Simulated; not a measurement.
rock salt CdO, (001) cell, strained to HfC (held in plane at the lattice of HfC): strain -2.43 and -2.43 % in plane, +2.90 % along the normal after relaxing.

```xyz
4
Lattice="3.2893 0.0000 0.0000 0.0000 3.2893 0.0000 0.0000 0.0000 4.9059" Properties=species:S:1:pos:R:3 pbc="T T T"
Cd     0.0000     0.0000     0.0000
O      1.6447     1.6447     0.0000
Cd     1.6447     1.6447     2.4530
O      0.0000     0.0000     2.4530
```

Methods: PBE (plane waves to 420 eV, PAW); HSE06 (plane waves to 420 eV, PAW). Geometries and values that name no level are of the first. Spin–orbit coupling is left out; PBE gaps are too small against experiment. Its k-point mesh 9×9×7, Fermi–Dirac width 0.01 eV. HSE06 ran on meshes of its own (6×6×4); its edges and gaps are taken over the mesh and over extra points off it, mostly where PBE has its edges.

All levels ran on one geometry.

| level | mesh | gap (eV) |
|---|---|---|
| PBE | 9×9×7 | closed, bands overlapping by 0.6 |
| HSE06 | 6×6×4 | ___ |

Q: One entry is withheld; supply it.

A: 
- HSE06, gap (eV): 0.71
